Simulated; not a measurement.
Ge (diamond structure), cut as sphere centred on an atom, 29 atoms under the ending, 1.10 nm across, dimers on {100} faces, F-ended

Calculation: PBE (plane waves to 420 eV, PAW).

k-points: zone centre alone; occupations: Fermi-Dirac, 0.020 eV; spin polarisation not allowed. Scalar-relativistic, no spin-orbit coupling.

 The relaxation kept the symmetry of its start, so a lower minimum of less symmetry isn't excluded.

Levels round the gap, from the highest filled one. The participation number counts the atoms that a level spreads over, the last column its weight on the outer atoms and the ending.

```
level              E (eV)  participation number  weight
-----------------  ------  --------------------  ------
filled, level 280   -0.82                    39    0.83
filled, level 281   -0.82                    39    0.83
filled, level 282   -0.55                    37    0.99
filled, level 283   -0.37                    32    0.95
filled, level 284   -0.37                    32    0.95
filled, level 285    0.00                    29    0.75
filled, level 286    0.00                    29    0.75
filled, level 287    0.00                    29    0.75
empty, level 288     1.29                    34    0.96
empty, level 289     1.29                    34    0.96
empty, level 290     1.29                    34    0.96
empty, level 291     1.41                    35    0.75
empty, level 292     2.25                    40    0.86
empty, level 293     2.25                    40    0.86
empty, level 294     2.25                    40    0.86
empty, level 295     2.37                    39    0.81
```
